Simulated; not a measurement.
# Fluorite HfO₂ (high-temperature phase): Voigt–Reuss–Hill shear modulus by level of theory

No measured value is used here.

```tsv
level (code)	value (GPa)	cell (Å³/atom)
LDA	123	10.42
PBE	110	11.04
revPBE	106	11.21
PBE-D3(BJ)	114	10.88
r²SCAN	123	10.78
r²SCAN+SOC	123	10.77
B3LYP (VWN-RPA form)	121	11.04
HSE06	127	10.77
Hartree–Fock	147	11.00
```

Density-functional levels without +SOC have no spin–orbit coupling. LDA, PBE, revPBE, PBE-D3(BJ), r²SCAN, r²SCAN+SOC, B3LYP (VWN-RPA form), HSE06, Hartree–Fock: symmetry holds this phase in the static calculation, where it need not be a minimum. PBE-D3(BJ): the dispersion coefficients are held fixed in the derivatives. Each level is taken at its own relaxed cell. Cutoffs differ between the levels. The program's density-functional and Hartree–Fock values are scalar-relativistic unless marked +SOC, with PAW data made under PBE.

The program is an electronic-structure code.
